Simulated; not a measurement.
## Hypothetical fluorite IrS2, element substitutions

Base system: IrS₂ in the fluorite structure (space group Fm-3m, No. 225; a = 5.8330 Å; a hypothetical phase, not in the database extracts checked).

Each row replaces one element on all its sites; cell and atoms are relaxed.

Levels (PAW): PBE (420 eV, no spin-orbit coupling); r2SCAN (500 eV, spin-orbit coupling left out).

The base cell above is that of PBE; each level relaxes its own structures.

| case | shortest interatomic distance, PBE | shortest interatomic distance, r2SCAN |
|---|---|---|
| S → Pt | 2.612 Å | 2.593 Å |
| Ir → Ru | 2.483 Å | 2.478 Å |
| S → Se | 2.663 Å | 2.651 Å |

PBE lies above r2SCAN in every row, by 0.004 Å to 0.020 Å. They put the cases in the same order.

Stability against distortions to lower symmetry was not tested. As relaxed here, IrPt2, RuS2 and IrSe2 are hypothetical phases, not in the database extracts checked. All final runs are without spin polarisation. An odd electron count without spin: IrPt2, IrS2 and IrSe2.
